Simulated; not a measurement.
**Dislocation cores: Si (diamond structure), 30 degree partial dipole on the glide set**

The numbers are results of PBE (plane waves to 420 eV, PAW), not measurements.

Two lines of opposite Burgers vector (2.233 Å) along the third cell vector, in a periodic array with alternating signs; 192 atoms, 2 lattice period(s) along the line, lines started 13.399 Å apart from the isotropic elastic field, cell sheared by the plastic strain and held. Neutral cell. Start: start 0.1 of the period along x, slip sign +1, 2 period. The relaxation kept the symmetry of its start, so a lower minimum of less symmetry isn't excluded. k-points: Γ-centred 1×1×3 mesh; occupations: Fermi-Dirac, 0.050 eV; spin polarisation not allowed. No spin-orbit coupling.

Only a few starting structures were tried, so a lower one may exist.

- energy over the perfect cell per length of line (core and elastic energy of this array, and the fault between the partials) = 0.321 eV/Å
- distance between the nearest two lines after relaxation = 12.2 Å
- pressure of the held cell = 0.07 GPa
- place of the lines against their start = moved by about 2 Å
- number of neighbours within 2.827 Å = 4 for 192 atoms
- mean Si-Si distance (least to greatest) = 2.370 Å (2.307 to 2.462)
- Kohn-Sham gap of the cell on its k-mesh = 0.44 eV
- weight of the highest filled level on the atoms near the cores = 0.25
- weight of the lowest empty level on the atoms near the cores = 0.27
